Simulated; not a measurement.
**LiBr with two functionals**

Base system: LiBr in the rock salt structure (space group Fm-3m, No. 225; a = 5.511 Å).

(Cell as relaxed with PBE.)

Levels (PAW): PBE (420 eV, spin-orbit coupling left out); r2SCAN (500 eV, no spin-orbit coupling).

Each level relaxes its own structure.

```
quantity                                        PBE       r2SCAN
-------------------  ------------------------------  -----------
volume per atom                            20.92 Å³     20.57 Å³
lattice parameter a                         5.511 Å      5.480 Å
band gap                                    4.91 eV      5.87 eV
gap character        indirect, K–Γ (81 % along) → Γ  same as PBE
electron mass                               0.35 mₑ      0.36 mₑ
```

PBE's volume per atom lies 0.35 Å³ above r2SCAN's (1.7 %); PBE's lattice parameter a lies 0.031 Å above r2SCAN's (0.6 %); PBE's band gap lies 0.96 eV below r2SCAN's; both put the valence-band top at the same point off Γ, only 5 meV (PBE) and 3 meV (r2SCAN) above the level at Γ, so the gap is almost direct. Neither level is exact; r2SCAN is the comparison here, not a measurement.

Masses are band curvatures over ±0.01 Å⁻¹ around the edge. No phonon test of stability was made.
